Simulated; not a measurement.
(Si,Ge,C): CGe4Si3

A 32-atom cell of (Si,Ge,C) started in the diamond structure, site fractions Si 0.375, Ge 0.500, C 0.125, short-range order +0.32 among the nearest mixed sites (0 is random, a negative value favours unlike neighbours), space group P1 at the end. The diamond network didn't stay whole: on relaxing, one C–C bond broke, which left two carbon atoms with three neighbours each. The mixing enthalpy and the gap below are those of this broken network.

The mixing enthalpy is taken against the end members in the diamond type, relaxed in the same cell and mesh. The table doesn't list every kind of bond: the cell also holds C–C and C–Si bonds.

Level of theory: PBE (plane waves to 420 eV, PAW). Scalar-relativistic, without spin–orbit coupling; PBE gaps are too small against experiment. Its k-point mesh 3×3×3, Fermi–Dirac width 0.01 eV.

```
Quantity                                                                                          Result
----------------------------------------------------------  --------------------------------------------
volume per atom                                                                                 19.63 Å³
Ge–Ge bonds (within 1.22 times the sum of covalent radii)   2.472 Å on average, from 2.409 to 2.545 (21)
Ge–Si bonds (within 1.22 times the sum of covalent radii)   2.442 Å on average, from 2.371 to 2.541 (16)
Si–Si bonds (within 1.22 times the sum of covalent radii)   2.348 Å on average, from 2.314 to 2.411 (14)
C–Ge bonds (within 1.22 times the sum of covalent radii)     2.091 Å on average, from 1.929 to 2.300 (6)
mixing enthalpy per site of the mixed sublattice                                                 276 meV
departure of the mean lattice parameter from Vegard's line                                        +0.3 %
PBE gap over the mesh and listed points off it                                       closed or nearly so
```

```yaml
crystal:
  lattice:
    - [-5.49843, 5.21841, 5.37136]
    - [5.31446, -5.36465, 5.33513]
    - [5.63766, 5.50433, -5.51754]
  atoms:
    - { symbol: Ge, position: [0.98965, 0.24349, 0.74840] }
    - { symbol: Si, position: [0.97650, 0.49576, 0.47674] }
    - { symbol: Ge, position: [0.00634, 0.74478, 0.26611] }
    - { symbol: C, position: [0.32461, 0.04579, 0.77444] }
    - { symbol: Ge, position: [0.01565, 0.01719, 0.00034] }
    - { symbol: Si, position: [0.24708, 0.24207, 0.50926] }
    - { symbol: Ge, position: [0.22769, 0.48975, 0.24357] }
    - { symbol: Ge, position: [0.49907, 0.74784, 0.74495] }
    - { symbol: Ge, position: [0.25878, 0.76970, 0.99866] }
    - { symbol: Si, position: [0.50165, 0.00617, 0.50931] }
    - { symbol: C, position: [0.50638, 0.26890, 0.30499] }
    - { symbol: Si, position: [0.74819, 0.48769, 0.74811] }
    - { symbol: Ge, position: [0.50150, 0.44344, 0.98715] }
    - { symbol: Si, position: [0.75923, 0.74619, 0.50696] }
    - { symbol: Ge, position: [0.74649, 0.01481, 0.24707] }
    - { symbol: C, position: [0.68950, 0.23488, 0.96481] }
    - { symbol: Ge, position: [0.26155, 0.49987, 0.00282] }
    - { symbol: Ge, position: [0.24974, 0.78398, 0.73920] }
    - { symbol: Si, position: [0.26545, 0.00578, 0.54065] }
    - { symbol: C, position: [0.50364, 0.20663, 0.91163] }
    - { symbol: Ge, position: [0.28489, 0.25645, 0.27439] }
    - { symbol: Si, position: [0.50303, 0.49223, 0.75504] }
    - { symbol: Si, position: [0.50267, 0.75265, 0.50007] }
    - { symbol: Ge, position: [0.74624, 0.03587, 0.99368] }
    - { symbol: Ge, position: [0.50270, 0.04861, 0.26955] }
    - { symbol: Si, position: [0.73828, 0.24323, 0.77801] }
    - { symbol: Si, position: [0.71882, 0.47014, 0.48293] }
    - { symbol: Ge, position: [0.99373, 0.74971, 0.00768] }
    - { symbol: Ge, position: [0.73900, 0.73944, 0.24794] }
    - { symbol: Ge, position: [0.06080, 0.00969, 0.75801] }
    - { symbol: Si, position: [0.00553, 0.26490, 0.51072] }
    - { symbol: Si, position: [0.92559, 0.44236, 0.19679] }
```
